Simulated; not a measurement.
## Sr₃Zr₂O₇ (I4/mmm, No. 139, 12 atoms in the cell; start mp-27690)

Method: dielectric-dependent PBEsol hybrid (PAW).

Settings: plane-wave cutoff 460 eV, 8×8×8 k mesh, Fermi–Dirac smearing 0.01 eV, exact-exchange fraction 0.228 as found, scalar-relativistic PAW data made under PBE.

Cell (relaxed with PBEsol in the untilted high-symmetry structure; at room temperature the octahedra of Sr₃Zr₂O₇ are tilted and rotated):

```xyz
12
Lattice="-2.0610 2.0610 10.4054 2.0610 -2.0610 10.4054 2.0610 2.0610 -10.4054" Properties=species:S:1:pos:R:3 pbc="T T T"
Sr     0.0000     0.0000    10.4054
Sr     0.0000     0.0000    14.2779
Sr     0.0000     0.0000     6.5328
Zr     0.0000     0.0000    18.7221
Zr     0.0000     0.0000     2.0886
O      2.0610     0.0000     8.3583
O      0.0000     2.0610     2.0471
O      0.0000     2.0610     8.3583
O      2.0610     0.0000     2.0471
O      0.0000     0.0000    16.6519
O      0.0000     0.0000     4.1589
O      0.0000     0.0000     0.0000
```

```yaml
band_gap: 5.22 eV (on the SCF k mesh)
smallest_direct_gap_on_the_k_points_sampled: 5.48 eV
```

Note: cell and atoms aren't relaxed at this level (pressure -2.2 GPa).

Spin–orbit coupling is not included.

The computed numbers hold no vibrational or temperature effects.

It cost around 27 core-minutes (rough) of CPU time.

A start named mp-… is a Materials Project structure, which need not be a measured phase.

The program is a code for electronic structure.
